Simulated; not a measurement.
The parent structure is CoSi (space group P2_13, No. 198; a = 4.4307 Å; non-magnetic). Axes: x, y, z lie along the cube axes.

Calculations: PBE, no spin-orbit coupling.

For the base:

| Property | Result |
|---|---|
| Pressure | 0.0 GPa |
| Volume per atom | 10.87 Å³ |

It is then changed as follows: biaxial strain −2.13 %, plane normal [110], relaxed out of plane (Cartesian); in-plane vectors clamped, the third vector and the atoms free.

**Question.** Predict the new pressure.

**Answer.** The pressure (mean of the normal stresses, compression positive) goes from zero to 6.4 GPa.

**Question.** How does this affect the volume per atom?

**Answer.** The volume per atom decreases by 0.28 Å³ (10.87 Å³ → 10.59 Å³).

**Question.** How does this affect the energy relative to the base?

**Answer.** The energy grows by 13 meV/atom.

No phonon test of stability was made. Starting moments died away, wholly or in part, for the base; another magnetic solution may exist. All final runs are without spin polarisation.
